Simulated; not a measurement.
Rb, response to strain

Consider Rb in the bcc (W type) structure (space group Im-3m, No. 229; a = 5.675 Å; relaxed with 0.1 eV smearing).

Strains are applied to the cell and any free atomic positions relax.

The values are results of DFT with PBE, PAW potentials and a 420 eV plane-wave cutoff, scalar-relativistic without spin-orbit coupling, not measurements.

Notes on the quantities. energy relative to the base: free energy F.

```
variant                   energy relative to the base  volume per atom  pressure
------------------------  ---------------------------  ---------------  --------
base                                       0 meV/atom         91.39 Å³   0.0 GPa
isotropic strain −2.50 %                +4.6 meV/atom         84.71 Å³   0.2 GPa
isotropic strain −2.00 %                +2.9 meV/atom         86.02 Å³   0.2 GPa
isotropic strain −1.50 %                +1.6 meV/atom         87.34 Å³   0.1 GPa
isotropic strain −1.00 %                +0.7 meV/atom         88.68 Å³   0.1 GPa
isotropic strain +0.50 %                +0.2 meV/atom         92.77 Å³   0.0 GPa
isotropic strain +1.00 %                +0.7 meV/atom         94.16 Å³  -0.1 GPa
isotropic strain +1.50 %                +1.6 meV/atom         95.57 Å³  -0.1 GPa
isotropic strain +2.00 %                +2.8 meV/atom         96.99 Å³  -0.1 GPa
isotropic strain +3.00 %                +6.0 meV/atom         99.87 Å³  -0.2 GPa
```

No phonon test of stability was made. The final runs are not spin-polarised.
